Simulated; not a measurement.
Step 4 of a relaxation of a melt-quenched model of amorphous Hf28O56 on silicon (110). It is a model cell: composition and starting density were chosen by hand.

```
Hf7O14Si12
1.0
   10.94000     0.00000     0.00000
    0.00000     7.73575     0.00000
    0.00000     0.00000    25.42869
Si Hf O
48 28 56
Direct
  0.38512   0.95333   0.01242
  0.01099   0.19062   0.00950
  0.38339   0.46471   0.01189
  0.01368   0.73674   0.00493
  0.87524   0.96479   0.02136
  0.49964   0.21070   0.00454
  0.90470   0.46738   0.01368
  0.50724   0.70678   0.01732
  0.25593   0.97821   0.08720
  0.12817   0.22241   0.08661
  0.25070   0.47314   0.08583
  0.13079   0.73046   0.08467
  0.74814   0.98039   0.09270
  0.63246   0.23472   0.08021
  0.76697   0.47643   0.08617
  0.63866   0.72213   0.08881
  0.38629   0.98937   0.16173
  0.00637   0.23770   0.16341
  0.38037   0.48549   0.16170
  0.01002   0.73885   0.16272
  0.88364   0.98708   0.16474
  0.50932   0.24101   0.15766
  0.88557   0.48906   0.16304
  0.50467   0.73407   0.16107
  0.25554   0.00070   0.23732
  0.13073   0.24823   0.23853
  0.25324   0.49681   0.23812
  0.13234   0.74986   0.24045
  0.76304   0.99418   0.24086
  0.64139   0.24732   0.23286
  0.76090   0.50312   0.23834
  0.63098   0.74864   0.23618
  0.37450   0.02000   0.31422
  0.00795   0.26646   0.31463
  0.38097   0.49352   0.31331
  0.02882   0.75853   0.32400
  0.89423   0.00396   0.31684
  0.51181   0.25321   0.30581
  0.88840   0.52020   0.31393
  0.48907   0.76072   0.30653
  0.27059   0.05938   0.39881
  0.12148   0.28420   0.39471
  0.28645   0.48454   0.40109
  0.13200   0.82892   0.41376
  0.75683   0.02609   0.38725
  0.62211   0.26761   0.38401
  0.75299   0.51908   0.38510
  0.61868   0.77047   0.37691
  0.37537   0.75174   0.80226
  0.85804   0.43135   0.89177
  0.14439   0.97034   0.93560
  0.44508   0.75131   0.46323
  0.51995   0.51294   0.71216
  0.19440   0.99716   0.53381
  0.00399   0.16207   0.80961
  0.03373   0.67112   0.81786
  0.89530   0.92658   0.70918
  0.41833   0.23550   0.60325
  0.68750   0.20892   0.72621
  0.22381   0.41889   0.88443
  0.19701   0.99309   0.69473
  0.87531   0.17957   0.48595
  0.90963   0.50385   0.71356
  0.91037   0.77466   0.57175
  0.36779   0.76819   0.61102
  0.69739   0.46860   0.54149
  0.95200   0.21494   0.61449
  0.84604   0.93155   0.89857
  0.51254   0.92865   0.90898
  0.20954   0.48796   0.69036
  0.51585   0.46774   0.90999
  0.70043   0.67511   0.81077
  0.35959   0.19239   0.79091
  0.49565   0.23061   0.47620
  0.75567   0.76454   0.45988
  0.65566   0.87305   0.62985
  0.69528   0.27444   0.48540
  0.18161   0.20565   0.91828
  0.33601   0.78160   0.53442
  0.52565   0.26364   0.76331
  0.70775   0.48495   0.74071
  0.90515   0.70585   0.66306
  0.85244   0.60981   0.51332
  0.47807   0.69044   0.86607
  0.03502   0.92559   0.86499
  0.94078   0.41362   0.79350
  0.53090   0.35360   0.55384
  0.88030   0.17722   0.87317
  0.27283   0.69540   0.42049
  0.85413   0.93687   0.51162
  0.69696   0.95376   0.70276
  0.84074   0.10894   0.76732
  0.33809   0.47056   0.62871
  0.26395   0.23563   0.71062
  0.56033   0.29485   0.66469
  0.27177   0.02246   0.61617
  0.03039   0.03144   0.66219
  0.39587   0.36532   0.85330
  0.54809   0.71396   0.76721
  0.80272   0.46738   0.96205
  0.33464   0.18076   0.53287
  0.51695   0.97867   0.47853
  0.08652   0.80459   0.56458
  0.72510   0.66397   0.59674
  0.35163   0.54117   0.74630
  0.04722   0.15071   0.54653
  0.23822   0.74697   0.66813
  0.21717   0.66587   0.83695
  0.33393   0.49700   0.94667
  0.04720   0.40179   0.65703
  0.86181   0.68502   0.86313
  0.54371   0.19962   0.93639
  0.05766   0.96501   0.75741
  0.67889   0.47076   0.86132
  0.08533   0.59699   0.74185
  0.50343   0.98034   0.60362
  0.31986   0.94696   0.75428
  0.84248   0.31262   0.56016
  0.32971   0.92383   0.94653
  0.82608   0.98679   0.61415
  0.67830   0.89682   0.86136
  0.01185   0.25883   0.44045
  0.04219   0.49588   0.88210
  0.52063   0.69431   0.65491
  0.17973   0.26061   0.81405
  0.40017   0.45528   0.44741
  0.56485   0.70571   0.95417
  0.83077   0.28635   0.67675
  0.41314   0.99819   0.84222
  0.77871   0.96848   0.96760
  0.86339   0.73236   0.76576
  0.60415   0.65713   0.49835
```

Level of theory: PBE, scalar-relativistic without spin-orbit coupling (plane waves to 420 eV, PAW). Sampling: a 1×2×1 Γ-centred mesh; Fermi-Dirac width 0.05 eV; no spin polarisation.

Problem. Predict the force on each atom.

Solution. 
| atom | Fx | Fy | Fz |
|---|---|---|---|
| Si1 | -0.06 | 0.12 | -0.08 |
| Si2 | 0.11 | 0.06 | -0.07 |
| Si3 | -0.04 | 0.03 | -0.04 |
| Si4 | 0.07 | 0.09 | 0.03 |
| Si5 | -0.05 | -0.06 | -0.05 |
| Si6 | 0.02 | -0.05 | -0.11 |
| Si7 | -0.01 | 0.00 | -0.03 |
| Si8 | 0.00 | 0.11 | 0.13 |
| Si9 | 0.03 | -0.02 | 0.05 |
| Si10 | 0.02 | 0.03 | 0.00 |
| Si11 | 0.02 | 0.06 | 0.01 |
| Si12 | 0.02 | -0.01 | -0.01 |
| Si13 | 0.00 | 0.04 | 0.05 |
| Si14 | -0.03 | -0.03 | 0.01 |
| Si15 | 0.05 | 0.00 | -0.02 |
| Si16 | 0.01 | -0.05 | -0.03 |
| Si17 | -0.04 | -0.01 | 0.00 |
| Si18 | -0.02 | -0.02 | -0.02 |
| Si19 | -0.06 | 0.02 | 0.02 |
| Si20 | -0.03 | 0.00 | 0.01 |
| Si21 | -0.01 | -0.03 | -0.01 |
| Si22 | 0.08 | 0.00 | 0.00 |
| Si23 | -0.02 | 0.03 | -0.01 |
| Si24 | 0.06 | -0.03 | -0.03 |
| Si25 | 0.02 | -0.03 | -0.01 |
| Si26 | 0.03 | 0.01 | -0.02 |
| Si27 | 0.05 | 0.02 | -0.02 |
| Si28 | 0.06 | 0.02 | 0.07 |
| Si29 | 0.02 | -0.01 | 0.02 |
| Si30 | -0.04 | -0.02 | 0.01 |
| Si31 | 0.00 | 0.01 | -0.01 |
| Si32 | -0.02 | 0.01 | 0.04 |
| Si33 | -0.02 | -0.09 | 0.07 |
| Si34 | 0.11 | -0.06 | -0.02 |
| Si35 | -0.07 | 0.06 | 0.12 |
| Si36 | -0.17 | 0.14 | -0.01 |
| Si37 | 0.00 | -0.02 | 0.02 |
| Si38 | -0.03 | 0.01 | 0.11 |
| Si39 | 0.05 | -0.03 | 0.17 |
| Si40 | -0.01 | -0.09 | 0.02 |
| Si41 | 0.04 | 0.09 | -0.17 |
| Si42 | -0.12 | -0.12 | -0.04 |
| Si43 | 0.49 | -0.05 | 0.00 |
| Si44 | 0.44 | 0.07 | -0.08 |
| Si45 | -0.17 | -0.01 | -0.07 |
| Si46 | 0.16 | 0.00 | -0.24 |
| Si47 | -0.14 | 0.01 | -0.07 |
| Si48 | 0.06 | 0.07 | -0.05 |
| Hf49 | -0.04 | 0.01 | 0.00 |
| Hf50 | 0.05 | 0.02 | -0.10 |
| Hf51 | -0.15 | 0.04 | 0.05 |
| Hf52 | -0.12 | 0.06 | 0.04 |
| Hf53 | 0.07 | -0.21 | -0.08 |
| Hf54 | -0.24 | -0.10 | -0.32 |
| Hf55 | -0.04 | -0.22 | 0.04 |
| Hf56 | -0.08 | 0.01 | -0.08 |
| Hf57 | 0.00 | 0.01 | -0.11 |
| Hf58 | -0.23 | -0.14 | 0.12 |
| Hf59 | -0.09 | 0.19 | -0.07 |
| Hf60 | -0.02 | 0.14 | 0.02 |
| Hf61 | -0.04 | -0.03 | -0.15 |
| Hf62 | 0.01 | 0.13 | -0.19 |
| Hf63 | -0.04 | 0.05 | -0.02 |
| Hf64 | 0.10 | 0.05 | 0.00 |
| Hf65 | -0.10 | 0.14 | 0.03 |
| Hf66 | 0.09 | -0.05 | 0.10 |
| Hf67 | 0.15 | -0.03 | -0.13 |
| Hf68 | 0.11 | 0.04 | 0.09 |
| Hf69 | 0.03 | -0.16 | -0.23 |
| Hf70 | -0.03 | 0.03 | 0.01 |
| Hf71 | 0.00 | 0.12 | -0.08 |
| Hf72 | 0.09 | 0.05 | 0.01 |
| Hf73 | -0.09 | -0.06 | 0.00 |
| Hf74 | -0.20 | -0.15 | -0.01 |
| Hf75 | -0.11 | 0.00 | 0.22 |
| Hf76 | 0.02 | -0.01 | -0.06 |
| O77 | -0.06 | 0.08 | 0.03 |
| O78 | -0.07 | -0.20 | 0.04 |
| O79 | 0.06 | -0.02 | -0.10 |
| O80 | -0.03 | -0.01 | 0.06 |
| O81 | 0.08 | -0.03 | -0.06 |
| O82 | 0.03 | -0.04 | 0.05 |
| O83 | 0.03 | 0.05 | -0.07 |
| O84 | -0.01 | 0.05 | 0.09 |
| O85 | 0.04 | 0.05 | -0.06 |
| O86 | -0.08 | 0.01 | 0.13 |
| O87 | -0.09 | -0.12 | -0.13 |
| O88 | -0.04 | 0.09 | 0.01 |
| O89 | -0.41 | 0.00 | -0.06 |
| O90 | -0.09 | -0.07 | 0.03 |
| O91 | 0.00 | 0.00 | 0.01 |
| O92 | -0.04 | 0.04 | 0.00 |
| O93 | 0.02 | 0.02 | -0.05 |
| O94 | 0.06 | 0.06 | -0.07 |
| O95 | 0.11 | 0.10 | 0.08 |
| O96 | 0.17 | -0.06 | 0.37 |
| O97 | 0.06 | -0.02 | 0.00 |
| O98 | 0.05 | 0.02 | 0.06 |
| O99 | 0.01 | 0.03 | 0.07 |
| O100 | -0.01 | -0.12 | -0.02 |
| O101 | 0.20 | 0.16 | -0.08 |
| O102 | 0.29 | 0.10 | 0.12 |
| O103 | -0.05 | -0.07 | 0.07 |
| O104 | -0.01 | 0.03 | 0.05 |
| O105 | 0.08 | -0.07 | -0.04 |
| O106 | 0.05 | -0.01 | 0.21 |
| O107 | 0.01 | -0.06 | 0.08 |
| O108 | 0.06 | -0.03 | -0.05 |
| O109 | 0.01 | -0.08 | -0.08 |
| O110 | 0.07 | 0.05 | 0.00 |
| O111 | -0.01 | 0.15 | -0.02 |
| O112 | -0.03 | -0.03 | 0.08 |
| O113 | 0.04 | 0.01 | 0.05 |
| O114 | -0.03 | 0.04 | -0.07 |
| O115 | -0.05 | -0.04 | 0.00 |
| O116 | -0.05 | 0.08 | -0.01 |
| O117 | 0.06 | 0.03 | 0.08 |
| O118 | -0.09 | -0.02 | 0.07 |
| O119 | 0.16 | -0.09 | 0.17 |
| O120 | 0.03 | 0.06 | 0.14 |
| O121 | -0.12 | 0.01 | -0.02 |
| O122 | -0.17 | -0.04 | 0.19 |
| O123 | -0.04 | -0.02 | -0.01 |
| O124 | -0.03 | 0.00 | 0.06 |
| O125 | 0.07 | -0.01 | -0.03 |
| O126 | -0.09 | -0.01 | -0.05 |
| O127 | -0.01 | -0.11 | -0.10 |
| O128 | -0.06 | -0.01 | 0.06 |
| O129 | 0.06 | 0.02 | 0.07 |
| O130 | -0.12 | -0.10 | -0.05 |
| O131 | -0.06 | 0.00 | 0.03 |
| O132 | 0.09 | -0.04 | -0.06 |
(forces in eV/Å)
